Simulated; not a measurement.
Take MgO in the rock salt structure (space group Fm-3m, No. 225; a = 4.254 Å) as the base. Axes: x, y, z lie along the cube axes.

The change: biaxial strain −2.68 %, plane normal [001], relaxed out of plane (Cartesian); in-plane vectors clamped, the third vector and the atoms free.

Levels (PAW): PBE (420 eV, scalar-relativistic without spin-orbit coupling); PBE+SOC (420 eV, with spin-orbit coupling).

The geometry is relaxed with PBE.

| Item | Value |
|---|---|
| PBE hole mass | 0.37 mₑ out of plane, 2.2 mₑ in plane (at Γ) |
| PBE electron mass | 0.32 mₑ out of plane, 0.36 mₑ in plane (at Γ) |
| PBE pressure | 6.30 GPa |
| PBE valence-band top at Γ | 0.00, -0.09, -0.09 eV |

Question: Predict the hole mass, electron mass, pressure and valence-band top at Γ from PBE+SOC.

Answer: The hole mass becomes 0.37 mₑ out of plane, 2.1 mₑ in plane (at Γ) (PBE: 0.37 mₑ out of plane, 2.2 mₑ in plane (at Γ)); the electron mass stays 0.32 mₑ out of plane, 0.36 mₑ in plane (at Γ); the pressure stays 6.30 GPa; the valence-band top at Γ (three highest Kramers pairs, from the VBM) becomes 0.00, -0.08, -0.11 eV (PBE: 0.00, -0.09, -0.09 eV).

Single points use the geometry relaxed with PBE. The spin-orbit shifts are approximate. The levels and masses belong to the bands next to the band gap. Masses are band curvatures over ±0.01 Å⁻¹ around the edge. No phonon test of stability was made.
